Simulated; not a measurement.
The Bader charge of F in a series of structures.

Cell A: a slab of Co (hcp, P6₃/mmc) cut along (0001), 16 atoms, oblique cell of 4.99 × 2.49 Å (10.8 Å²), symmetry Pmm2 within 0.02 Å, 14.9 Å thick under 15 Å of vacuum, in-plane vectors held at the crystal's; planes from bottom to top: F | Co2 × 7 | F; added, foreign or displaced atoms, above the top plane and below the bottom plane: two times F bound to 3 Co at 1.99–2.06 Å; spin state with PBE: parallel moments, net moment 23.9 μB a cell, k-point mesh 11×21×1.
```
Co7F
1.0
    4.98667     0.00000     0.00000
    1.24667     2.15929     0.00000
    0.00000     0.00000    30.11831
Co F
14 2
Cartesian
 -0.05736   0.03314   8.96272
  4.98150   1.44256  11.02444
 -0.01438   0.00823  13.04519
  4.97220   1.44785  15.05916
 -0.01438   0.00823  17.07312
  4.98150   1.44256  19.09388
 -0.05736   0.03314  21.15559
  2.50930  -0.00893   9.07087
  2.47778   1.44861  11.01176
  2.48081   0.00717  13.04163
  2.48037   1.44696  15.05916
  2.48081   0.00717  17.07669
  2.47778   1.44861  19.10655
  2.50930  -0.00893  21.04744
  1.34942   0.66017  22.52581
  1.34942   0.66017   7.59251
```

Cell B: a slab of Co (hcp, P6₃/mmc) cut along (0001), 9 atoms, hexagonal cell of 2.49 Å (5.4 Å²), symmetry P-6m2 within 0.02 Å, 15.0 Å thick under 15 Å of vacuum, in-plane vectors held at the crystal's; planes from bottom to top: F | Co × 7 | F; added, foreign or displaced atoms, above the top plane and below the bottom plane: two times F bound to 3 Co at 1.99 Å; spin state with PBE: parallel moments, net moment 12.7 μB a cell, k-point mesh 21×21×1.
```yaml
crystal:
  lattice:
    - [2.49334, 0.00000, 0.00000]
    - [1.24667, 2.15929, 0.00000]
    - [0.00000, 0.00000, 30.11831]
  atoms:
    - { symbol: Co, position: [0.00000, 0.00000, 0.29753] }
    - { symbol: Co, position: [0.66667, 0.66667, 0.36629] }
    - { symbol: Co, position: [0.00000, 0.00000, 0.43294] }
    - { symbol: Co, position: [0.66667, 0.66667, 0.50000] }
    - { symbol: Co, position: [0.00000, 0.00000, 0.56706] }
    - { symbol: Co, position: [0.66667, 0.66667, 0.63371] }
    - { symbol: Co, position: [0.00000, 0.00000, 0.70247] }
    - { symbol: F, position: [0.33333, 0.33333, 0.74823] }
    - { symbol: F, position: [0.33333, 0.33333, 0.25177] }
```

Plane-wave PAW calculations with the program, its default PAW set, cutoff 420 eV. The structures are at rest with PBE, within the held lattices. Neutral cells; Fermi-Dirac smearing of at most 0.10 eV in the solids, energies taken to zero width. The structures are the rest points that the relaxations reached, not proven lowest. No Hubbard U is applied. No search over spin orders was made beyond those shown. Values are for these cell sizes. A dispersion term ran beside these levels; it doesn't touch the electrons. Electrons of density maxima off the nuclei are shared among the atoms. Mean over the atoms, with the range where they differ; positive means electrons lost.

**Question.** Give the Bader charge of F (e) at the level PBE, cell by cell.

**Answer.** 
| cell | PBE |
|---|---|
| A | -0.65 |
| B | -0.58 |

With PBE the value of B exceeds that of A by 0.07 e.
